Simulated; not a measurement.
# Effective masses and thermopower of Si (I4_1/amd)

```
Si
1.0
    0.00000     2.72901     2.67534
    2.72901     0.00000     2.67534
    2.72901     2.72901     0.00000
Si
2
Direct
  0.00000   0.00000   0.00000
  0.25000   0.25000   0.25000
```

The numbers are results of PBE with spin-orbit coupling, rigid bands (plane waves, PAW), not measurements. Condition of this run: uniaxial stress along [001] of 1.8 GPa (compression positive) (the target of the relaxation). How the cell was made: cell and atoms relaxed with PBEsol, then loaded as said.

```yaml
band_gap: 0.35 eV
electron conductivity mass (300 K, dilute): 0.21 (x), 0.21 (y), 0.96 (z) mₑ
hole conductivity mass (300 K, dilute): 0.34 (x), 0.34 (y), 0.33 (z) mₑ
effective density of states N_c (300 K): 1.0e19 cm⁻³
effective density of states N_v (300 K): 5.3e18 cm⁻³
density_of_states_mass_electrons: 0.54 mₑ
density_of_states_mass_holes: 0.35 mₑ
Seebeck coefficient, n-type 1e19 cm⁻³, 300 K: -224 μV/K
Seebeck coefficient, p-type 1e19 cm⁻³, 300 K: 240 μV/K
best p-type power factor at 300 K for τ = 10 fs (best axis; densities from 1e16 to 1e21 cm⁻³ tried, whether or not they can be reached): 13.5 μW/(cm·K²) at 3e20 cm⁻³
```

Rigid bands; masses and Seebeck coefficients take one relaxation time τ for all states and one kind of carrier; polarons and phonon drag are left out. Geometry: cell and atoms relaxed with PBEsol.
